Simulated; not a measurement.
Starting geometry of a relaxation of a model of amorphous Si22O22C11N11H8, as a machine-learned potential (CHGNet) left it. It is a model cell: composition and starting density were chosen by hand, and all elements were melted together.

```xyz
74
Lattice="9.8447 0.0000 0.0000 0.0000 9.8447 0.0000 0.0000 0.0000 9.8447" Properties=species:S:1:pos:R:3 pbc="T T T"
Si     7.4972     2.3645     4.5693
Si     2.7683     3.3776     3.8686
Si     9.0024     0.3290     9.3874
Si     4.1704     3.7001     0.6561
Si     9.2348     0.9579     2.6681
Si     2.0537     9.2169     9.0699
Si     1.0636     6.9663     4.6844
Si     4.2648     4.9367     2.7095
Si     4.2834     1.6088     8.7454
Si     2.3169     8.1680     2.2508
Si     7.0676     2.2681     7.4454
Si     5.9225     6.5390     8.3634
Si     4.7138     1.9414     5.6496
Si     7.0480     8.2673     0.8765
Si     9.5343     6.5804     1.9561
Si     5.4559     1.5504     0.9581
Si     7.5924     8.7388     4.3578
Si     9.7188     4.3076     3.9146
Si     5.8254     6.4591     4.8218
Si     8.9633     4.7623     6.7692
Si     4.5530     9.0438     4.1563
Si     0.5169     7.8026     7.5213
O      4.4097     1.7626     2.3457
O      8.4621     3.7318     4.8766
O      3.9925     5.2901     1.0845
O      3.0417     0.5131     8.4822
O      8.1517     7.4647     1.8028
O      4.5937     7.5711     4.8797
O      3.3197     2.7475     5.2865
O      5.7948     3.2247     0.6897
O      3.0526     5.0304     3.8306
O      9.4717     0.8042     1.0527
O      7.7101     9.1830     9.5264
O      3.4837     3.0767     9.1611
O      0.2153     3.5752     7.2611
O      3.2252     9.1324     3.1954
O      9.1667     5.0790     2.5986
O      0.2360     5.4999     5.0818
O      2.2891     8.9329     0.7990
O      4.4641     0.3709     5.2792
O      5.8913     2.6671     4.7094
O      7.2630     7.2681     5.0661
O      0.5271     7.9599     5.8970
O      7.9691     1.9638     3.0480
C      9.7728     2.3502     7.7217
C      8.6333     1.9910     8.5541
C      9.5377     5.9295     9.0938
C      3.2431     7.1054     7.6666
C      0.9176     7.4026     2.9778
C      7.2569     4.2435     7.3558
C      0.9819     1.6370     3.4909
C      5.9351     5.4712     3.2498
C      3.7967     3.0264     2.3567
C      6.1350     9.1944     3.2309
C      7.6841     1.1775     5.9721
N      0.1591     6.2627     0.3262
N      6.6141     4.9980     8.1500
N      6.1290     9.3129     1.9004
N      5.2387     1.9578     7.3058
N      9.5976     6.1942     7.8030
N      1.0711     3.1298     3.7147
N      2.1759     7.7048     8.1268
N      6.0564     7.1237     0.1150
N      7.7652     9.7800     5.7439
N      0.3649     9.1991     8.5731
N      4.2422     6.4934     8.0166
H      5.3518     6.6821     0.7109
H      6.4257     6.0100     2.4312
H      1.1981     1.1210     4.4385
H      5.5653     5.4791     5.8811
H      8.4642     2.7088     9.3778
H      1.7922     1.3653     2.7979
H      6.5830     4.5998     3.4427
H      0.6367     1.6011     7.3567
```

All values below come from PBE, scalar-relativistic without spin-orbit coupling (plane waves to 420 eV, PAW). Sampling: the zone centre alone; Fermi-Dirac width 0.02 eV; collinear spin, started from a total moment of 1 μB (at the end a net moment of 1.0 μB, with unpaired spins of both signs, a broken-symmetry state). The cell may change its shape at fixed volume.

Cut-offs for bonds: Si-Si 2.60 Å, Si-O 1.94 Å, Si-C 2.19 Å, Si-N 2.04 Å, Si-H 1.70 Å, O-O 1.58 Å, O-C 1.70 Å, O-N 1.64 Å, O-H 1.16 Å, C-C 1.78 Å, C-N 1.74 Å, C-H 1.32 Å, N-N 1.70 Å, N-H 1.26 Å, H-H 0.90 Å. Two cations that share two anions don't count as bonded, nor two that share one unless they lie closer than Si-Si 2.38 Å, Si-C 2.00 Å, C-C 1.63 Å.

Question: What does the relaxation do?

Answer: The energy falls by 82 meV/atom in 24 steps, and the largest force component goes from 2.11 to 0.028 eV/Å. The run converged. Stress components of up to 0.7 GPa stay. Mean coordination at one set of cut-offs (metal atoms count anions alone where O, N, F or Cl are present): Si 3.68 to 3.82, O 2.00 to 2.00, C 3.18 to 3.18, N 2.55 to 2.64, H 1.00 to 1.00. A later run seeded with moments kept them and lay lower, so this end isn't the lowest state found.

Question: Which 12 atoms move most, and how (Å, apart from the cell's own change and a common shift)?

Answer: 
```csv
atom,dx,dy,dz
H70,0.89,0.49,0.07
Si7,0.61,0.56,0.09
O38,-0.38,-0.52,0.47
O42,0.48,0.26,-0.58
Si1,-0.39,-0.35,-0.52
O24,-0.52,-0.21,-0.47
C54,0.20,0.68,0.07
O36,0.47,-0.45,-0.25
O28,0.55,0.27,0.06
O35,-0.05,0.03,0.61
Si19,0.49,0.28,-0.12
Si17,0.30,0.40,-0.26
```
